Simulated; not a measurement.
ZnSe under load (space group Imm2), PBEsol with spin-orbit coupling, rigid bands run with an electronic-structure code. Condition of this run: uniaxial stress along [110] of -1 GPa (compression positive) (the target of the relaxation). Band gap 1.06 eV, N_c = 7.37e17 cm⁻³ and N_v = 1.21e19 cm⁻³ at 300 K, conductivity masses along z (a = (0.02, 2.83, 2.80) Å; b = (2.83, 0.02, 2.80) Å; c = (2.85, 2.85, 0.00) Å) of 0.0980 mₑ (electrons) and 0.600 mₑ (holes). Take k_BT = 0.02585 eV.

Q: What built-in voltage has an abrupt junction with N_A = 1e17 and N_D = 1e17 cm⁻³, all dopants ionised?

A: V_bi = E_g/e − (k_BT/e) ln(N_c N_v/(N_A N_D)) = 1.06 − 0.02585 × 6.79 = 0.88 V, for the computed gap.

Q: A film of it is 5 nm thick, with its normal along the direction named. Estimate the confinement energies in an infinite well.

A: ħ²π²/(2m t²) = 0.376 eV·nm²/(m/mₑ × t²) gives 153 meV for electrons and 25.1 meV for holes, so the gap would widen to about 1.24 eV. Finite barriers and nonparabolic bands lower this, and with several valleys or bands the heaviest mass along the normal sets the lowest level, not this average.

Q: What thermal injection velocity √(2k_BT/πm) limits a ballistic channel along the direction named?

A: 1.72e7 cm/s for electrons and 6.95e6 cm/s for holes, a ratio of √(m_h/m_e) = 2.47, for dilute carriers.

Rigid bands with the computed gap; masses take one relaxation time for all states.
